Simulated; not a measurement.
## A computed series for Si: response to strain

Consider Si (space group Ia-3, No. 206).

Space group Ia-3 (No. 206); a = b = c = 6.659 Å, α = β = γ = 90.00°

| atom | site | symmetry | x | y | z |
|---|---|---|---|---|---|
| Si | 16c | .3. | 0.1015 | 0.1015 | 0.1015 |
(The calculation used a cell of 8 atoms; values per cell refer to that cell.)

Strains are applied to the cell and any free atomic positions relax.

Method: PBE, PAW, cutoff 420 eV, spin-orbit coupling left out.

Notes on the quantities. energy relative to the base: free energy F.

```csv
isotropic strain (%),energy relative to the base (meV/atom)
-3.8,71.6
-2.3,?
0,0.0
1.47,8.9
2.83,31.7
```

### Question
Fit ΔE = Aε² + Bε³ (ε in %) to the rows shown and predict the withheld row.

### Answer
Least squares on the printed values gives A = 4.38 and B = -0.15 meV/atom (largest residual 0.1 meV/atom); this predicts 25.0 meV/atom, and the run gives 25.0 meV/atom, in agreement.

No phonon test of stability was made. This is not the structure that Si has at room temperature and ambient pressure.
